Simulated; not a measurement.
A 64-atom cell of Na on the Cl site in rock-salt NaCl, charge +1, off equilibrium (a step of a relaxation). Calculation: PBE, PAW (plane waves to 420 eV). 2×2×2 shifted k-points, spin-polarised from a moment of 1 μB. The relaxation began from the geometry relaxed at the charge before, with small random moves.

```
64
Lattice="11.395 0.000 0.000 0.000 11.395 0.000 0.000 0.000 11.395" Properties=species:S:1:pos:R:3 pbc="T T T"
Na     0.055     0.040    -0.126
Na     0.033     3.018     2.853
Na     2.989    -0.001     2.853
Na     2.880     2.873    -0.021
Na    -0.986    -1.028     3.851
Cl     0.007     2.751     0.084
Cl     2.767    -0.006     0.098
Cl     2.796     2.806     2.869
Na     0.194     0.219     6.181
Na     0.021     2.919     8.597
Na     2.920     0.014     8.604
Na     2.902     2.898     5.699
Cl     0.002    -0.005     8.679
Cl     0.053     2.828     5.617
Cl     2.767     0.025     5.627
Cl     2.833     2.840     8.531
Na     0.013     5.648    -0.061
Na     0.212     8.019     2.604
Na     2.915     5.647     2.840
Na     2.908     8.548    -0.051
Cl    -0.007     5.560     2.859
Cl     0.008     8.639     0.081
Cl     2.840     5.714     0.019
Cl     2.786     8.607     2.853
Na     0.027     5.670     5.710
Na     0.026     8.538     8.584
Na     2.886     5.715     8.533
Na     2.926     8.556     5.700
Cl     0.017     5.736     8.515
Cl     0.073     8.686     5.521
Cl     2.845     5.730     5.656
Cl     2.842     8.589     8.517
Na     5.646     0.017    -0.070
Na     5.653     2.919     2.834
Na     8.066     0.192     2.640
Na     8.550     2.898    -0.052
Cl     5.571    -0.009     2.857
Cl     5.722     2.839     0.020
Cl     8.623     0.019     0.079
Cl     8.614     2.771     2.821
Na     5.664     0.024     5.710
Na     5.715     2.878     8.539
Na     8.533     0.026     8.584
Na     8.557     2.919     5.692
Cl     5.729     0.018     8.516
Cl     5.732     2.840     5.662
Cl     8.742     0.063     5.554
Cl     8.591     2.842     8.519
Na     5.711     5.709    -0.030
Na     5.666     8.539     2.823
Na     8.536     5.661     2.830
Na     8.553     8.551    -0.073
Cl     5.732     5.734     2.844
Cl     5.732     8.585     0.012
Cl     8.586     5.734     0.013
Cl     8.684     8.709     2.803
Na     5.712     5.704     5.699
Na     5.705     8.546     8.540
Na     8.547     5.704     8.540
Na     8.470     8.473     5.782
Cl     5.720     5.723     8.527
Cl     5.730     8.598     5.651
Cl     8.594     5.724     5.652
Cl     8.589     8.593     8.521
```

Question: Which atoms (counted from 1) feel the largest forces, and how much energy is released by the end of this relaxation?

Answer: 
| atom | Fx | Fy | Fz | size (eV/Å) |
|---|---|---|---|---|
| Na2 | -0.03 | -0.64 | -0.02 | 0.64 |
| Na5 | 0.29 | 0.31 | -0.33 | 0.54 |
| Na3 | -0.52 | 0.03 | 0.01 | 0.52 |
| Na1 | -0.11 | -0.07 | 0.49 | 0.50 |
| Na18 | -0.02 | 0.45 | 0.12 | 0.46 |
| Cl22 | 0.02 | -0.24 | -0.39 | 0.46 |
Relaxation lowers the energy by 0.50 eV.
